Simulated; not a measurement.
TaC, response to strain

Start from TaC in the rock salt structure (space group Fm-3m, No. 225; a = 4.462 Å). Axes: x, y, z lie along the cube axes.

Strains are applied to the cell and any free atomic positions relax; under stress the whole cell relaxes.

All numbers come from r2SCAN/PAW, no SOC.

Candidates:
(a) isotropic strain −0.81 %
(b) uniaxial stress, 5 GPa compression along x
(c) isotropic strain +0.57 %

Notes on the quantities. energy relative to the base: free energy F.

Q: Order them by energy relative to the base, highest first.

A: (a) isotropic strain −0.81 % (+7.1 meV/atom), (c) isotropic strain +0.57 % (+3.4 meV/atom), (b) uniaxial stress, 5 GPa compression along x (+1.3 meV/atom)

Without a gap, meshes like the base's 18×18×18 leave anisotropic stresses uncertain by several tenths of a GPa, and small strain energies with them. Stability under load was not tested beyond the relaxation. The final runs are not spin-polarised. An odd electron count without spin: TaC.
